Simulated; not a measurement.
Where the default PAW files enter, the runs use the earlier of the program's two default sets.

```
CELL_PARAMETERS angstrom
      3.18693     0.00000     0.00000
     -1.59347     2.75996     0.00000
      1.59347    -0.91999     2.60212
ATOMIC_POSITIONS crystal
  Ga 0.00000 0.00000 0.00000
  N  0.75000 0.25000 0.75000
```

Space group of this cell: F-43m, zinc blende. The cell is taken as given; by r2SCAN its mean pressure is -1.1 GPa.

The current runs along the normal of the first two printed vectors, the (111) plane. All runs by the program, plane waves and PAW, without spin-orbit coupling; the base is r2SCAN.

| run | mean pressure (GPa) | gap (eV) | mid-gap κ (1/Å) |
|---|---|---|---|
| base | -1.1 | 2.13 | 0.146 |
| all lengths scaled by 0.98 | 12.1 | 2.54 | 0.170 |
| all lengths scaled by 1.02 | -11.1 | 1.73 | 0.122 |
| lda in place of r2scan | -6.5 | ___ | ___ |
| lengths across the current scaled by 0.98, ions clamped | 7.4 | 2.36 | 0.159 |
| lengths across the current scaled by 1.02, ions clamped | -8.0 | ___ | 0.131 |
| lengths along the current scaled by 0.97, ions clamped | 5.4 | 2.23 | 0.161 |
| lengths along the current scaled by 1.03, ions clamped | -6.2 | 1.87 | 0.131 |
| pbesol in place of r2scan | -1.1 | ___ | ___ |

Complete the blanks.


- lda in place of r2scan, gap (eV): 1.74
- lda in place of r2scan, mid-gap κ (1/Å): 0.129
- lengths across the current scaled by 1.02, ions clamped, gap (eV): 1.81
- pbesol in place of r2scan, gap (eV): 1.67
- pbesol in place of r2scan, mid-gap κ (1/Å): 0.123
